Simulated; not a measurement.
Consider HgSe in the zinc blende structure (space group F-43m, No. 216; a = 6.1835 Å). Axes: x, y, z lie along the cube axes.

Method: r2SCAN, PAW, cutoff 500 eV, spin-orbit coupling left out.

Before the change:

The volume per atom comes out as 29.55 Å³.

Now apply this change: tensile biaxial strain of 0.48 % in the plane normal to [001], as in epitaxy on a mismatched substrate; the out-of-plane cell vector and the atoms relax.

Question: What does the calculation give for the volume per atom after the change?

Answer: The volume per atom increases by 0.064 Å³ to 29.62 Å³.

Question: Estimate the effect on the valley order.

Answer: The valley order (the lowest conduction-band minima on the path, energy above the VBM, named in the base's zone) comes out as Γ 0.03 eV; L along [1-1-1] 1.41 eV.

With Hg present, leaving out spin-orbit coupling can change the band edges. Stability against distortions was not tested. All final runs are without spin polarisation.
